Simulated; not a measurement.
Starting geometry of a relaxation of a model of amorphous titania (Ti36O72), as a machine-learned potential (CHGNet) and a short ab initio anneal left it, thermal displacements included (the thermostat lags, so the frame can be far hotter than the set 300 K). It is a model cell: composition and starting density were chosen by hand, and all elements were melted together.

```
CELL_PARAMETERS angstrom
     10.84886     0.00000     0.00000
      0.00000    10.84886     0.00000
      0.00000     0.00000    10.84886
ATOMIC_POSITIONS crystal
  Ti 0.09308 0.04923 0.01678
  Ti 0.26051 0.60250 0.33097
  Ti 0.29210 0.34252 0.67125
  Ti 0.03419 0.59995 0.03816
  Ti 0.94994 0.67048 0.35406
  Ti 0.42253 0.64293 0.56794
  Ti 0.72567 0.63812 0.03381
  Ti 0.46099 0.65037 0.13808
  Ti 0.19518 0.77618 0.82799
  Ti 0.66081 0.11834 0.11382
  Ti 0.01656 0.37058 0.47166
  Ti 0.21237 0.85431 0.19809
  Ti 0.19869 0.32185 0.19364
  Ti 0.06678 0.34457 0.92829
  Ti 0.76771 0.93049 0.89381
  Ti 0.94861 0.19389 0.23073
  Ti 0.88838 0.88940 0.12362
  Ti 0.95163 0.84856 0.65604
  Ti 0.10488 0.61950 0.56779
  Ti 0.95606 0.17252 0.71295
  Ti 0.72433 0.48393 0.50171
  Ti 0.67113 0.03779 0.59475
  Ti 0.39131 0.09931 0.16337
  Ti 0.23636 0.18123 0.44403
  Ti 0.65358 0.37910 0.17054
  Ti 0.82433 0.97167 0.36112
  Ti 0.21386 0.03220 0.74646
  Ti 0.58043 0.35649 0.70817
  Ti 0.44823 0.89463 0.75905
  Ti 0.46799 0.95167 0.43457
  Ti 0.54308 0.25424 0.43049
  Ti 0.57132 0.11750 0.86569
  Ti 0.60020 0.70725 0.35352
  Ti 0.43972 0.37030 0.99067
  Ti 0.83033 0.46838 0.79063
  Ti 0.43389 0.62932 0.82835
  O  0.01407 0.49339 0.60652
  O  0.17829 0.76743 0.33328
  O  0.10357 0.14693 0.85191
  O  0.75966 0.63032 0.36264
  O  0.26811 0.56772 0.48823
  O  0.19049 0.36175 0.52580
  O  0.46984 0.27775 0.84211
  O  0.53050 0.16842 0.23761
  O  0.60247 0.16201 0.69309
  O  0.08280 0.86200 0.10878
  O  0.06559 0.54622 0.40539
  O  0.92945 0.31112 0.78952
  O  0.37098 0.51759 0.93698
  O  0.61171 0.95305 0.81398
  O  0.76065 0.00899 0.20567
  O  0.73055 0.86060 0.06010
  O  0.96037 0.48622 0.90175
  O  0.25769 0.18098 0.64496
  O  0.98880 0.04921 0.16653
  O  0.13987 0.07018 0.46184
  O  0.33305 0.74826 0.14466
  O  0.59594 0.28410 0.05702
  O  0.65359 0.34320 0.54935
  O  0.52206 0.93915 0.58935
  O  0.57486 0.59204 0.48691
  O  0.01691 0.61672 0.19864
  O  0.78101 0.53898 0.64650
  O  0.81040 0.84800 0.76105
  O  0.92531 0.95788 0.96248
  O  0.61590 0.71289 0.18610
  O  0.24186 0.05889 0.09301
  O  0.75054 0.57207 0.88710
  O  0.65010 0.11881 0.44672
  O  0.91065 0.11006 0.37098
  O  0.08322 0.27648 0.32018
  O  0.17115 0.91964 0.89235
  O  0.73203 0.10466 0.95704
  O  0.25342 0.47848 0.23520
  O  0.44733 0.59831 0.30324
  O  0.84996 0.39056 0.43536
  O  0.01804 0.23065 0.56596
  O  0.05664 0.72144 0.72037
  O  0.15537 0.66739 0.94071
  O  0.37651 0.79335 0.87780
  O  0.29275 0.62523 0.70984
  O  0.08337 0.23137 0.09695
  O  0.04709 0.97620 0.69439
  O  0.89985 0.83636 0.29845
  O  0.50925 0.06257 0.02405
  O  0.37934 0.95358 0.26034
  O  0.74831 0.49668 0.13409
  O  0.80055 0.93287 0.52859
  O  0.31224 0.22822 0.28391
  O  0.78550 0.24016 0.17334
  O  0.39487 0.04401 0.82124
  O  0.55421 0.65037 0.97657
  O  0.49564 0.47325 0.12402
  O  0.00018 0.76092 0.50116
  O  0.59303 0.37671 0.33015
  O  0.31408 0.28920 0.06442
  O  0.10725 0.44084 0.06633
  O  0.51643 0.73345 0.69508
  O  0.27819 0.87599 0.69948
  O  0.61778 0.87291 0.36515
  O  0.81918 0.10066 0.67958
  O  0.50048 0.50474 0.71437
  O  0.42132 0.77867 0.47693
  O  0.39315 0.09844 0.45775
  O  0.89027 0.71122 0.03847
  O  0.20801 0.35672 0.83762
  O  0.68760 0.36223 0.81744
  O  0.43415 0.33329 0.55770
```

Level of theory: PBE, scalar-relativistic without spin-orbit coupling (plane waves to 420 eV, PAW). Sampling: the zone centre alone; Fermi-Dirac width 0.02 eV; no spin polarisation. The cell may change its shape at fixed volume.

Bonds are counted up to Ti-Ti 3.12 Å, Ti-O 2.52 Å, O-O 1.58 Å. Two cations that share two anions don't count as bonded, nor two that share one unless they lie closer than Ti-Ti 3.04 Å.

Task: What does the relaxation do?

Result: The energy falls by 141 meV/atom in 19 steps, and the largest force component goes from 3.67 to 0.017 eV/Å. The run converged. Stress components of up to 2.3 GPa stay. Mean coordination at one set of cut-offs (metal atoms count anions alone where O, N, F or Cl are present): Ti 5.53 to 5.69, O 2.76 to 2.85. A later run seeded with moments lost them.

Task: How do the atoms move (Å, apart from the cell's own change and a common shift)?

Result: 
```
atom     dx     dy     dz
----  -----  -----  -----
O76    0.25   0.76  -0.25
O56    0.26  -0.52  -0.26
O52    0.06  -0.15  -0.58
O101   0.02  -0.21   0.54
O77   -0.55   0.18   0.02
O68    0.35   0.37  -0.27
O89   -0.49  -0.28  -0.02
O71   -0.46   0.28  -0.16
O94   -0.38  -0.35   0.13
O41    0.00   0.39   0.35
O75   -0.30   0.38  -0.06
Ti5   -0.27  -0.38   0.00
O78    0.26   0.32  -0.19
Ti32  -0.41  -0.02   0.09
O106  -0.01   0.08  -0.40
O62   -0.29  -0.25   0.14
O57   -0.01   0.01  -0.40
O49    0.15   0.08   0.35
Ti7    0.12   0.26  -0.26
O87    0.09   0.23  -0.29
Ti3   -0.20  -0.16  -0.29
O95    0.34  -0.02   0.17
O64    0.37  -0.08   0.00
O37   -0.02  -0.05   0.36
O83    0.02   0.26  -0.26
O67    0.04  -0.36   0.06
O82   -0.16  -0.09  -0.31
Ti26  -0.31  -0.15  -0.01
O85   -0.16   0.19   0.24
O73   -0.34  -0.03  -0.09
Ti24   0.04  -0.33   0.10
O42   -0.01  -0.22  -0.26
O107   0.27   0.17  -0.13
O81    0.12   0.09   0.30
Ti22   0.06  -0.01   0.33
O61   -0.29  -0.16   0.02
O96    0.18  -0.16   0.22
O93    0.11  -0.06   0.29
O97    0.27  -0.06  -0.15
O99    0.15   0.14  -0.23
O70   -0.28  -0.11  -0.06
Ti34   0.09  -0.01   0.28
Ti18  -0.06   0.16  -0.24
O104   0.24   0.17  -0.01
Ti12   0.24   0.07  -0.15
O69    0.10  -0.07   0.26
Ti15   0.14   0.23  -0.10
Ti8    0.01  -0.17  -0.22
O40   -0.21   0.11   0.14
Ti23  -0.09   0.05   0.25
Ti14   0.14  -0.16  -0.17
Ti35   0.20   0.06  -0.17
O54   -0.20  -0.17  -0.03
O108   0.00  -0.15   0.21
O48    0.14  -0.08   0.20
Ti25   0.17   0.18   0.05
O74   -0.11  -0.12   0.19
Ti17   0.16  -0.13  -0.13
Ti19  -0.17   0.05   0.17
Ti33  -0.24  -0.02  -0.03
O51   -0.10  -0.07  -0.21
O65    0.04   0.24   0.00
Ti36   0.18  -0.07   0.14
O38    0.07  -0.10  -0.20
Ti6    0.05   0.10   0.21
O43    0.05   0.09   0.21
O47    0.14   0.07   0.16
O92    0.12   0.15  -0.12
Ti13  -0.17   0.12  -0.08
O44    0.07  -0.07   0.20
Ti9    0.15  -0.15  -0.05
O63   -0.09  -0.05  -0.19
O58    0.13   0.16  -0.06
Ti31   0.12  -0.08   0.15
Ti2   -0.10   0.07   0.17
Ti21  -0.14   0.08  -0.14
O84   -0.16  -0.07  -0.11
Ti4    0.00  -0.19  -0.05
O45   -0.07   0.05   0.17
O105   0.18   0.03   0.07
O53    0.16   0.02   0.09
O60    0.09   0.15   0.06
Ti20   0.10  -0.15   0.02
O103   0.12   0.08  -0.08
Ti16  -0.13  -0.10   0.01
O59    0.09  -0.08   0.10
O86   -0.01  -0.02   0.14
O66   -0.12  -0.07  -0.04
Ti28  -0.02  -0.09   0.11
O72   -0.07   0.06  -0.10
O102  -0.03  -0.02   0.12
Ti29   0.09  -0.06  -0.06
O55    0.02  -0.12  -0.01
Ti10  -0.03   0.10   0.06
O50    0.00   0.03  -0.11
O79   -0.08   0.03   0.07
O91   -0.11   0.03  -0.01
O88    0.09  -0.02   0.06
Ti30   0.05  -0.05  -0.08
Ti27   0.01  -0.10   0.04
O90    0.02   0.10   0.03
Ti11  -0.01   0.09   0.04
O100   0.04   0.09  -0.02
O46    0.02  -0.08  -0.05
O98    0.06   0.00   0.03
O39   -0.04  -0.02   0.04
Ti1    0.01  -0.05   0.00
O80    0.04  -0.01  -0.01
```
